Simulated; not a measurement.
Lattice thermal conductivity (direction average) of rock salt LiCl from a three-phonon Boltzmann calculation with natural isotopes, r2SCAN functional, plane-wave PAW; third-order constants from a 54-atom supercell out to 5.4 Å, harmonic mesh 6×6×6, k mesh 12×12×12, scattering mesh 17×17×17. Unless called populations, κ holds the coherence term between modes besides the Boltzmann populations.

| T (K) | κ (W/m/K) |
|---|---|
| 200 | ? |
| 250 | 5.27 |
| 300 | 4.43 |
| 400 | 3.40 |
| 500 | 2.79 |
| 600 | 2.39 |

Question: Fit a power law y = A x^b to κ (y) against T (x) over the rows shown, predict the withheld row, and say how far to trust it.

Answer: With u = ln x and v = ln y, the means are 5.966 and 1.254, Σ(u−ū)(v−v̄) = -0.4652 and Σ(u−ū)² = 0.5145, so the slope is -0.904 and the intercept 6.648. The largest residual of the fit is 0.032. At x = 200 it predicts 6.41; the computed value is 6.56, so the extrapolation misses by -0.15 (-2.3 %). The form of the fit is imposed, not derived, and one withheld row is a single test of it.

The result is for a perfect infinite crystal and omits four-phonon processes.

The crystal is held in this phase throughout; melting and phase transitions are not modelled.

The PAW data sets were generated under PBE and serve the other functionals too.
